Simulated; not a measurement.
A structure of PbI2 on PbI2 (PbI2 octahedral (1T); facing atoms over hollows or bridges) off equilibrium:

```
CELL_PARAMETERS angstrom
      4.55003     0.00000     0.00000
     -2.27502     3.94044     0.00000
      0.00000     0.00000    28.58000
ATOMIC_POSITIONS crystal
  I  0.66667 0.33333 0.31491
  Pb 0.00000 0.00000 0.38034
  I  0.33333 0.66667 0.44577
  I  0.66667 0.33333 0.55423
  Pb 0.33333 0.66667 0.61966
  I  0.00000 0.00000 0.68509
```

Computed with PBE (plane waves to 420 eV, PAW). Spin–orbit coupling is left out. Its k-point mesh 9×9×1, Fermi–Dirac width 0.01 eV. A dipole correction is on.

Question: What forces act on the atoms (eV/Å, in the order given)?

Answer: 
```json
[
 {"atom": "I1", "Fx": "0.000", "Fy": "0.000", "Fz": "-0.210"},
 {"atom": "Pb2", "Fx": "0.000", "Fy": "0.000", "Fz": "-0.024"},
 {"atom": "I3", "Fx": "0.000", "Fy": "0.000", "Fz": "0.029"},
 {"atom": "I4", "Fx": "0.000", "Fy": "0.000", "Fz": "-0.029"},
 {"atom": "Pb5", "Fx": "0.000", "Fy": "0.000", "Fz": "0.026"},
 {"atom": "I6", "Fx": "0.000", "Fy": "0.000", "Fz": "0.208"}
]
```
